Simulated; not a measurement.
Start from InAgTe2 in the chalcopyrite structure (space group I-42d, No. 122).

```
CELL_PARAMETERS angstrom
     -3.21597     3.21597     6.38292
      3.21597    -3.21597     6.38292
      3.21597     3.21597    -6.38292
ATOMIC_POSITIONS crystal
  In 0.50000 0.50000 0.00000
  In 0.25000 0.75000 0.50000
  Te 0.37500 0.36624 0.49124
  Te 0.63376 0.12500 0.00876
  Te 0.87500 0.88376 0.50876
  Te 0.11624 0.62500 0.99124
  Ag 0.00000 0.00000 0.00000
  Ag 0.75000 0.25000 0.50000
```

Cartesian axes are those of the cell as printed.

The values are results of PBEsol, without spin-orbit coupling, not measurements.

Base values:

```
Property   Result
--------  -------
Band gap  0.08 eV
Pressure  0.0 GPa
```

Now apply this change: uniaxial strain ε_xx = +1.50 %, all other strain components held at zero, atoms relaxed at fixed cell.

**Question.** What happens to the band gap?

**Answer.** The band gap shrinks to about 0.04 eV (base: 0.08 eV).

**Question.** What does the calculation give for the pressure after the change?

**Answer.** The pressure (mean of the normal stresses, compression positive) goes from zero to -0.6 GPa.

**Question.** Estimate the effect on the energy relative to the base.

**Answer.** The energy grows by 1.3 meV/atom.

Spin-orbit coupling, missing from the scalar runs, can matter with Te. Stability against distortions was not tested. All final runs are without spin polarisation. The gap after the change is smaller than the smearing width of 0.05 eV. The small gap of InAgTe2 can change with the level of theory.
